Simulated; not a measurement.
# A computed series for Nb: response to strain

Take Nb in the bcc (W type) structure (space group Im-3m, No. 229; relaxed with 0.1 eV smearing) as the base.

```
Nb
1.0
   -1.65223     1.65223     1.65223
    1.65223    -1.65223     1.65223
    1.65223     1.65223    -1.65223
Nb
1
Direct
  0.00000   0.00000   0.00000
```

Cartesian axes are those of the cell as printed.

Strains are applied to the cell and any free atomic positions relax.

Method: r2SCAN, no spin-orbit coupling.

Candidates:
(a) uniaxial strain ε_zz = −1.00 %
(b) uniaxial strain ε_zz = −3.00 %
(c) uniaxial strain ε_zz = −2.00 %
(d) uniaxial strain ε_zz = −0.50 %

Notes on the quantities. energy relative to the base: free energy F.

Problem. Order them by energy relative to the base, lowest first.

Solution. (d) uniaxial strain ε_zz = −0.50 % (+0.4 meV/atom), (a) uniaxial strain ε_zz = −1.00 % (+1.4 meV/atom), (c) uniaxial strain ε_zz = −2.00 % (+5.8 meV/atom), (b) uniaxial strain ε_zz = −3.00 % (+13 meV/atom)

Whether these cells are dynamically stable was not tested. All final runs are without spin polarisation.
